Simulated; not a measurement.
# Band gap of In₂S₃ (Cc, No. 9, 10 atoms in the cell; start mp-673633; a measured phase of this formula has another space group) at several levels of theory

No measured value is used here.

```tsv
level (code)	value (eV)
LDA	0.93
PBEsol+SOC	1.05 (direct)
dielectric-dependent PBEsol hybrid	2.03
HSE06+SOC	2.12 (direct)
PBE0	2.78
```

Computed values are for a static lattice. Levels without +SOC have no spin–orbit coupling; where heavier elements are present it shifts gaps, mostly down, and can invert bands.  The dielectric-dependent PBEsol hybrid took an exact-exchange fraction of 0.154 (1/ε∞ as computed). PBEsol+SOC: the gap is read on the k mesh or supercell of the run alone and can be too large. Values are at the PBEsol cell. Cutoffs and k meshes differ between the levels. The program's density-functional and Hartree–Fock values are scalar-relativistic unless marked +SOC, with PAW data made under PBE.

A start named mp-… is a Materials Project structure, which need not be a measured phase.

The program is a code for electronic structure.
